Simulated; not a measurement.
Output of an unnamed-code run (abridged):

```
WARN dft: RAYON_NUM_THREADS=1 ignored (pool sized by the plan → 1); use --threads N
Pseudopotentials: kind: paw
Pseudopotential: W, paw, valence charge 14
Pseudopotential: Cl, paw, valence charge 7
Crystal: 7 atoms, lattice volume = 193.814 Å³
Basis set: ecut = 420 eV, 3805 PW (Γ), exchange–correlation on 96×96×96 points (8 copies of the dense FFT grid, shifted against one another)
Bands: 35, of which v1, the nominal top of the filled ones, is band 28 counted from 1 (27 counted from 0)
Symmetry: 3 space group operations
Space group: R3 (ITA 146), of the structure as read, at distance tolerance 5.8e-5 Å
k-points: 23 of 125 (time reversal used)
PAW frozen core: W, regenerated for the run's functional, and the local potential with it
PAW frozen core: Cl, regenerated for the run's functional, and the local potential with it
Initial density: superposition of atomic densities (neutral atoms: chi_scale 0, normalization atom), corrected by the library's trained network
Initial wavefunctions: pseudopotential atomic-orbital guess
Eigensolver: davidson
Functional: x = pbesol(κ = 0.804, μ = 0.12345679012345678), c = pbesol(β = 0.046)
SCF iter   1: F=—  HF=-16627.320096 eV  |F-HF|=—  |Δ(HF+E_count)|=         —  Δρ=5.24e-3  dr2=1.18e-1  ethr=1.77e-3  ⟨swp⟩=4.2  Hψ=2970  notcnv=0  defer=92
all-band conjugate gradients solve this SCF's bands
preconditioner: auto → Resta (q_TF=auto, 2.218 Å⁻¹)
SCF iter   2: F=—  HF=-16627.306599 eV  |F-HF|=—  |Δ(HF+E_count)|=   1.35e-2  Δρ=2.53e-3  dr2=3.04e-2  ethr=2.11e-4  ⟨swp⟩=3.0  Hψ=1363  notcnv=0  defer=114
SCF iter   3: F=—  HF=-16627.302612 eV  |F-HF|=—  |Δ(HF+E_count)|=   3.99e-3  Δρ=1.01e-3  dr2=2.22e-3  ethr=5.43e-5  ⟨swp⟩=2.0  Hψ=1220  notcnv=0  defer=114
SCF iter   4: F=—  HF=-16627.302857 eV  |F-HF|=—  |Δ(HF+E_count)|=   2.45e-4  Δρ=1.80e-4  dr2=6.71e-5  ethr=3.97e-6  ⟨swp⟩=2.0  Hψ=1229  notcnv=0  defer=114
SCF iter   5: F=—  HF=-16627.302993 eV  |F-HF|=—  |Δ(HF+E_count)|=   1.37e-4  Δρ=4.95e-5  dr2=6.57e-6  ethr=1.20e-7  ⟨swp⟩=2.0  Hψ=1305  notcnv=0  defer=48
SCF iter   6: F=—  HF=-16627.303000 eV  |F-HF|=—  |Δ(HF+E_count)|=   6.88e-6  Δρ=1.94e-5  dr2=1.09e-6  ethr=1.17e-8  ⟨swp⟩=2.0  Hψ=1165  notcnv=0  defer=48
SCF iter   7: F=—  HF=-16627.303001 eV  |F-HF|=—  |Δ(HF+E_count)|=   9.38e-7  Δρ=6.58e-6  dr2=1.47e-7  ethr=1.94e-9  ⟨swp⟩=2.0  Hψ=1156  notcnv=0  defer=48
SCF iter   8: F=-16627.303001 eV  HF=-16627.303001 eV  |F-HF|=1.74e-8  |Δ(HF+E_count)|=   2.31e-7  Δρ=1.70e-6  dr2=1.20e-8  ethr=1.79e-10  ⟨swp⟩=13.2  Hψ=4191  notcnv=0
SCF 1 converged in 8 iterations: F = -16627.303001 eV  dr2 = 1.20e-8
SCF converged after 8 iterations
Free energy (F): -16627.303001 eV
Harris-Foulkes:  -16627.303001 eV  (|F-HF|=1.74e-8)
Internal energy: -16627.303001 eV  (E = F + TS)
E sigma→0 (E₀):  -16627.303001 eV
Fermi energy:    1.505378 eV
--- Per-component energies (eV) ---
  E_band       = -528.764152
  E_kinetic    = 1403.323289
  E_local      = -3665.564716  (includes V_loc(G=0)·N_el)
  E_nonlocal   = 174.543137
  E_hartree    = 1312.120984
  E_xc         = -893.972909
  E_vxc        = -957.256501  (∫ρ·V_xc dr)
  E_paw        = -12284.447537  (= ΣΔE_a)
  E_vpaw       = -108.053568  (= ΣTr[D̂ρ^β])
  E_aug_tail   = 0.000509  (compensation charges beyond the density's cutoff)
  E_ewald      = -2673.998143
  E_core_change = 0.692385  (= ΣΔE_core)
  E_smearing   = -0.000000  (= −TS)
  E_closure    = 0.000000  (closes the sum)
  Σ components = -16627.303001   (vs F -16627.303001, Δ=0.00e0)
--- Forces (eV/Å), atoms counted from 1 ---
  atom   1  W     -0.00000000     0.00000000    -0.97013145
  atom   2  Cl    -0.22005601     0.38874967     0.35471523
  atom   3  Cl     0.05560620    -0.09747401    -0.03133771
  atom   4  Cl    -0.22663909    -0.38494893     0.35471523
  atom   5  Cl     0.05661187     0.09689339    -0.03133771
  atom   6  Cl     0.44669510    -0.00380074     0.35471523
  atom   7  Cl    -0.11221807     0.00058062    -0.03133771
  max |Σ_I F_I| component: 1.11e-6 eV/Å
--- Stress (GPa, compression-positive) ---
       -1.339391       0.000000      -0.000000
       -0.000000      -1.339391      -0.000000
       -0.000000      -0.000000      -1.441997
  P = ⅓ Tr σ = -1.3736 GPa (-13.736 kbar)
  The stress holds the Pulay correction. Without it, at fixed plane waves, as pw.x and ABINIT print it: P = -1.3817 GPa
--- Band table (eV; the first three rows and the last of 23) ---
  k-point 0: bands = ["-73.3130", "-37.4344", "-37.4344", "-37.4308", "-12.8403", "-12.0076", "-12.0076", "-11.6637", "-11.5370", "-11.5370", "-2.8565", "-2.2581", "-2.2581", "-2.0136", "-1.7566", "-1.7566", "-1.0553", "-1.0553", "-0.8343", [...]
  k-point 1: bands = ["-73.3130", "-37.4344", "-37.4344", "-37.4308", "-12.7845", "-12.0221", "-12.0166", "-11.6627", "-11.5828", "-11.5476", "-2.8017", "-2.2978", "-2.2371", "-1.9684", "-1.8020", "-1.7458", "-1.0989", "-0.8709", "-0.7355", [...]
  k-point 2: bands = ["-73.3130", "-37.4344", "-37.4344", "-37.4308", "-12.6750", "-12.0605", "-12.0324", "-11.6999", "-11.6216", "-11.5642", "-2.7294", "-2.3641", "-2.2484", "-1.9270", "-1.6257", "-1.5455", "-1.2395", "-0.8503", "-0.5746", [...]
  k-point 22: bands = ["-73.3130", "-37.4344", "-37.4344", "-37.4308", "-12.6665", "-12.0283", "-12.0068", "-11.8126", "-11.5896", "-11.5635", "-2.5837", "-2.3564", "-2.3245", "-1.7173", "-1.6706", "-1.6477", "-0.8940", "-0.7538", "-0.6580", [...]
```

The structure:

```xyz
7
Lattice="3.1334 1.8090 5.6987 -3.1334 1.8090 5.6987 0.0000 -3.6181 5.6987" Properties=species:S:1:pos:R:3 pbc="T T T"
W      0.0000     0.0000     0.0500
Cl     0.9224     1.9758    10.0672
Cl    -0.9224    -1.9758     7.0288
Cl    -2.1723    -0.1891    10.0672
Cl     2.1723     0.1891     7.0288
Cl     1.2499    -1.7868    10.0672
Cl    -1.2499     1.7868     7.0288
```

What input produced this log?

Other spellings and defaults could give the same log, and not every line can be read from it. The input that was run (DFT, PBEsol, plane waves, default PAW files made with PBE):

Unnamed-code input:
```yaml
crystal:
  lattice:
    - [3.133364, 1.809048, 5.698675]
    - [-3.133364, 1.809048, 5.698675]
    - [0.000000, -3.618096, 5.698675]
  atoms:
    - { symbol: W, position_ang: [0.000000, 0.000000, 0.050006] }
    - { symbol: Cl, position_ang: [0.922431, 1.975824, 10.067222] }
    - { symbol: Cl, position_ang: [-0.922431, -1.975824, 7.028803] }
    - { symbol: Cl, position_ang: [-2.172330, -0.189064, 10.067222] }
    - { symbol: Cl, position_ang: [2.172330, 0.189064, 7.028803] }
    - { symbol: Cl, position_ang: [1.249899, -1.786761, 10.067222] }
    - { symbol: Cl, position_ang: [-1.249899, 1.786761, 7.028803] }
basis:
  ecutwfc: 420.0 eV
kpoints:
  mp_grid: { grid: [5, 5, 5] }
hamiltonian:
  xc: pbesol
  pseudopotentials: { kind: paw }
scf:
  occupations: { method: fixed }
output:
  forces: true
  eigenvalues: true
  stress: true
```

The starting cell comes from a database of computed structures (which also holds hypothetical and non-ambient phases and stackings), without a prior relaxation at this level. Its lattice was rescaled by up to half a per cent. One atom was moved a little off its site on purpose. Spin-orbit coupling is off. The unnamed code's pressure includes its estimate of the finite-basis (Pulay) stress.

The unnamed code is an electronic-structure program.
